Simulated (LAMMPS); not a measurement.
Symmetric tilt boundaries about [111] in Au (fcc) at 0 K, each the lowest of many starting structures.

Method: classical force field (static), pair style eam, the elements' _u3.eam files (universal-3 set of Foiles, Baskes and Daw), run in LAMMPS.

```csv
rotation (°),energy,Σ,excess volume,plane
17.9,0.539 J/m²,31,0.17 Å,(7 4 -11)
21.8,0.529 J/m²,21,0.18 Å,(4-51)
27.8,0.577 J/m²,13,0.13 Å,(52-7)
32.2,0.602 J/m²,39,0.19 Å,(5-72)
38.2,0.550 J/m²,7,0.12 Å,(41-5)
50.6,0.555 J/m²,37,0.12 Å,(10 1 -11)
```

Caution (rows 27.8; 50.6): the lowest energy was reached by under three starts, so a lower structure may have been missed.
